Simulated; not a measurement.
# Worked energetics: Mo(110)

Mo(110), 3 layers, surface cell 9.4 x 8.1 Å, 4x4x1 k points. These are PBE-D3(BJ) (plane waves to 420 eV, PAW) values and carry that method's errors. The slab states were run without spin polarisation. No Hubbard U. Saddle heights at 0 K without zero-point terms (NEB or saddle search) between ends relaxed from single starting guesses; cell and mesh not converged. The top of this path has two imaginary modes (115i and 100i cm^-1), so it is not a true transition state: a lower pass should lie nearby, and the barriers here are upper bounds.

Consider this step: F adatom hops from its lowest site to the site near above Mo of a lower layer.

Total energies of the cell in eV (only differences have meaning):

```
state               energy (eV)
------------------  -----------
start               -134612.574
top of the barrier  -134612.424
end                 -134612.561
```

Problem. Work out the barrier, the reaction energy, the back barrier, the rate at 373 K and the temperature at which it reaches one per second, for an assumed prefactor of 1e13 per second.

Solution. Barrier = -134612.424 - (-134612.574) = 0.15 eV. Reaction energy = -134612.561 - (-134612.574) = +0.01 eV. Back barrier = -134612.424 - (-134612.561) = 0.14 eV.
With an assumed prefactor of 1e13 per second, the rate at 373 K (kT = 0.0321 eV) is 1e13 x exp(-0.15 / 0.0321) = about 10^11.0 per second, and it reaches one per second at T = 0.15 / (8.617e-5 x ln 1e13) = about 60 K. As the barrier is an upper bound, the rate is a lower bound and the temperature an upper one, for this prefactor.
